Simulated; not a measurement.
The slab is Si(100) 2x1 dimer surface, one row of 4 dimers, 5 layers, bottom layer H-capped and fixed, every top atom capped by H; cell 7.7 x 15.3 Å; two neighbouring H replaced by OH; about 5 Å thick over the host's atoms, 24 atoms held; the lower dihydride is canted and the layers over it are shifted sideways by a few tenths of an Å, alike in all states. These are PBE-D3(BJ) (plane waves to 420 eV, PAW) values and carry that method's errors. k mesh 2 x 1 x 1. The slab states were run without spin polarisation. A thicker slab, a larger cell or a denser mesh can move such energies by a tenth of an eV or more. All energies are electronic energies at 0 K, without vibrations. Each state was relaxed from one prepared geometry.

One BH3 a cell is brought to Si(100)-2x1:H with two OH. Relaxed result near the molecule:

```
atom    x (Å)   y (Å)   z (Å)
------  -----  ------  ------
Si(32)  9.347   8.306   7.616
Si(34)  4.067   8.314   7.484
Si(38)  4.711  10.256   6.369
H(61)   4.620  12.122   9.013
O(62)   4.577   8.301   9.167
H(63)   3.852   8.409   9.810
O(64)   9.133   8.283   9.272
H(65)   8.200   8.285   9.589
B(a0)   5.992   8.955   9.579
H(a1)   5.754   9.924  10.262
H(a2)   6.613   8.080  10.171
H(a3)   6.497   9.243   8.501
```

Q: What is the adsorption energy against the free BH3 and the slab before, and how much of it is dispersion?

A: -1.28 eV (negative: bound); the D3 term gives -0.26 eV of it. Bonds to the surface: O(62)-B(a0) 1.61 Å.

Here BH3 is the monomer.
